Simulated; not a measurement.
Base system: C in the diamond structure (space group Fd-3m, No. 227; a = 3.572 Å). Axes: x, y, z lie along the cube axes.

Calculations: PBE, no spin-orbit coupling.

Strains are applied to the cell and any free atomic positions relax; under biaxial strain the out-of-plane vector relaxes too.

One change was made to it. Results:

```tsv
quantity	base	after
energy relative to the base (free energy F)	0 meV/atom	+26 meV/atom
pressure (mean of the normal stresses, compression positive)	0.00 GPa	-18.26 GPa
smallest direct gap	5.58 eV	5.20 eV
```

Q: Which change produced these results?
A) biaxial strain −1.67 %, plane normal [111], relaxed out of plane
B) biaxial strain +1.67 %, plane normal [111], relaxed out of plane
C) biaxial strain +2.50 %, plane normal [111], relaxed out of plane
D) biaxial strain −0.83 %, plane normal [111], relaxed out of plane
E) biaxial strain −2.50 %, plane normal [111], relaxed out of plane

A: C, biaxial strain +2.50 %, plane normal [111], relaxed out of plane. For comparison, the energy relative to the base in the other runs: biaxial strain −1.67 %, plane normal [111], relaxed out of plane gives +13 meV/atom; biaxial strain +1.67 %, plane normal [111], relaxed out of plane gives +12 meV/atom; biaxial strain −0.83 %, plane normal [111], relaxed out of plane gives +3.1 meV/atom; biaxial strain −2.50 %, plane normal [111], relaxed out of plane gives +29 meV/atom.

Whether these cells are dynamically stable was not tested.
